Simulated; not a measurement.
Start from BeSe in the zinc blende structure (space group F-43m, No. 216).

```
BeSe
1.0
    0.00000     2.58878     2.58878
    2.58878     0.00000     2.58878
    2.58878     2.58878     0.00000
Be Se
1 1
Direct
  0.00000   0.00000   0.00000
  0.25000   0.25000   0.25000
```

Cartesian axes are those of the cell as printed.

The values are results of DFT with PBE, PAW potentials and a 420 eV plane-wave cutoff, no spin-orbit coupling, not measurements.

Strains are applied to the cell and any free atomic positions relax.

One change was made to it. Results:

The electron mass changes from 0.90 mₑ along k, 0.27 mₑ across (at X) to 0.83 mₑ along k, 0.27 mₑ across (at X); the valence-band top at Γ (three highest levels, from the VBM) goes from 0.00, 0.00, 0.00 eV to 0.00, -0.13, -0.13 eV; the pressure (mean of the normal stresses, compression positive) goes up by 1.99 GPa to 2.00 GPa.

### Question
Which of these changes matches the shifts?
A) uniaxial strain ε_zz = −2.50 %
B) uniaxial strain ε_zz = +2.50 %
C) uniaxial strain ε_zz = −1.00 %
D) uniaxial strain ε_zz = +3.00 %
E) uniaxial strain ε_zz = −0.50 %

### Answer
A, uniaxial strain ε_zz = −2.50 %. For comparison, the electron mass in the other runs: uniaxial strain ε_zz = −0.50 % gives 0.89 mₑ along k, 0.27 mₑ across (at X); uniaxial strain ε_zz = −1.00 % gives 0.88 mₑ along k, 0.27 mₑ across (at X); uniaxial strain ε_zz = +3.00 % gives 0.91 mₑ along k, 0.28 mₑ across (at X); uniaxial strain ε_zz = +2.50 % gives 0.90 mₑ along k, 0.28 mₑ across (at X).

The levels and masses belong to the bands next to the band gap. Effective masses come from finite differences of ±0.01 Å⁻¹. Along k means along the line from Γ to the band edge. Whether these cells are dynamically stable was not tested.
